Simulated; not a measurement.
Terminations of the (0001) surface of hcp Ti, measured from the surface 'clean 1x1'. Atoms come from or go to: Ag: fcc Ag, Al: fcc Al, Ga: alpha gallium, In: tetragonal indium, Mo: bcc Mo, Nb: bcc Nb, Pd: fcc Pd, Pt: fcc Pt, Ru: hcp Ru, Ti: hcp Ti. ΔE is the energy of forming the row's surface from that one (negative: more stable at these reservoirs); the vacuum level's shift is aligned on the shared bottom. No zero-point or thermal terms. These are constructed structures in small cells; real faces may alloy, dewet or reconstruct in larger ones, and not all known structures of the face are among them. Slabs of about 12 Å with all that they carry, Fermi-Dirac smearing of 0.1 eV. Bottom of the slabs: a bare face, its two planes held. Relaxed from the named starts with such symmetry as they have, on meshes of like density; energies extrapolated to zero smearing; no spin-orbit coupling, no U. Spin-polarised runs, if any, are marked in brackets, and their order is one that fits the cell; the others ran without spin. A dash marks a value that is undefined for that row (no clear gap, or no work function of a gapped slab) or was not read reliably on its mesh.

Computed with PBE (plane waves to 420 eV, PAW).

```csv
surface,atoms added per 1x1,ΔE per 1x1 (eV),shift of the vacuum level (eV),work function (eV)
a layer of Pd in place of the second plane,"+1 Pd, -1 Ti",-0.62,-0.19,4.20
a pseudomorphic layer of Pt in the host's stacking,+1 Pt,-1.43,0.08,4.47
a pseudomorphic layer of Mo in the other hollow,+1 Mo,0.76,0.36,4.74
a pseudomorphic layer of Nb in the other hollow,+1 Nb,0.39,0.32,4.70
a layer of Pt in place of the second plane,"+1 Pt, -1 Ti",-1.01,-0.18,4.21
a layer of Ru in place of the third plane,"+1 Ru, -1 Ti",___,0.07,4.47
clean 1x1,none,0.00,0.00,4.39
"(√3x√3)R30° surface alloy, Al on one Ti site of the top plane","+0.333 Al, -0.333 Ti",___,-0.07,4.32
a layer of Ag in place of the third plane,"+1 Ag, -1 Ti",0.13,-0.04,4.36
a pseudomorphic layer of Ga in the host's stacking,+1 Ga,-0.86,0.22,4.60
"(√3x√3)R30° layer of In, one a cell, on the site that continues the host's stacking",+0.333 In,___,-0.31,4.08
```

**Question.** What belongs in the gaps?

**Answer.** 
- a layer of Ru in place of the third plane, ΔE per 1x1 (eV): -0.52
- (√3x√3)R30° surface alloy, Al on one Ti site of the top plane, ΔE per 1x1 (eV): -0.41
- (√3x√3)R30° layer of In, one a cell, on the site that continues the host's stacking, ΔE per 1x1 (eV): -0.18
